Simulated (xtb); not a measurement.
xtb 6.7.1, GFN1-xTB: Cc1ccsc1-c1cc(F)c(-c2cc3cc4sccc4cc3s2)s1, 35 atoms. The geometry is a generated start, not checked to be a minimum at this level.

```yaml
method: GFN1-xTB
"--acc": 1 (default)
"--etemp (K)": 300 (default)
detailed input (--input): "none: ANC optimiser, Lindh (1995) Hessian, microcycle=20, maxdispl=1.0, hlow=0.01 (default)"
basis_functions: 142
valence_electrons: 118
```

The structure is relaxed from this start with --opt LEVEL for the levels crude, sloppy, loose, lax, normal, tight, vtight, extreme, once each. Up to the end of the extreme run atoms move by at most 1.9 Å along an axis.

Question: What is the loosest level that ends within 5 meV of the extreme run, and how many cycles does it take?

Answer: normal: 52 cycles against 122, ending 4.0 meV above.

```tsv
level	cycles	energy above the extreme run (meV)	gradient norm (eV/Å)
crude	4	130	0.41
sloppy	13	36	0.12
loose	23	19	0.059
lax	25	18	0.093
normal	52	4.0	0.016
tight	68	2.2	0.0058
vtight	122	under 0.01	0.0022
extreme	122	—	0.0022
```
